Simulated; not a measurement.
# CdSe under a change: pressure 1.5 GPa

The parent structure is CdSe in the wurtzite structure (space group P6_3mc, No. 186; a = 4.383 Å, c = 7.155 Å).

It is then changed as follows: a hydrostatic pressure of 1.5 GPa.

All numbers come from PBE, no spin-orbit coupling, earlier PAW set. Γ-centred 9×9×5 mesh, Fermi–Dirac width 0.05 eV.

Density: 5.51 g/cm³ (base 5.34 g/cm³)
Lattice parameter a: 8.196 bohr (base 8.282 bohr)
c/a ratio: 1.633 (base 1.632)
Shortest interatomic distance: 5.017 bohr (base 5.068 bohr)
Enthalpy H = E + PV relative to the base's energy: +0.27 eV/atom
Band gap: 0.61 eV (base 0.54 eV)
Gap character: direct at Γ (base direct at Γ)
Mean gap deformation potential ΔEg/Δln V: -2.2 eV
Width of the top valence band: 1.65 eV (base 1.56 eV)
Electron mass (principal values): 0.060, 0.063, 0.063 mₑ (at Γ) (base 0.057 mₑ (at Γ))
Valence-band top at Γ (three highest levels, from the VBM): 0.00, 0.00, -0.05 eV (base 0.00, 0.00, -0.04 eV)

Final structure:

```
CELL_PARAMETERS angstrom
      4.33730     0.00000     0.00000
     -2.16865     3.75621     0.00000
      0.00000     0.00000     7.08321
ATOMIC_POSITIONS crystal
  Cd 0.66667 0.33333 0.00038
  Cd 0.33333 0.66667 0.50038
  Se 0.66667 0.33333 0.62482
  Se 0.33333 0.66667 0.12482
```

Load acts through the strain it causes; cell and atoms are relaxed under it. Masses are band curvatures over ±0.01 Å⁻¹ around the edge. One number stands for values within 4 % of each other. Whether these cells are dynamically stable was not tested.
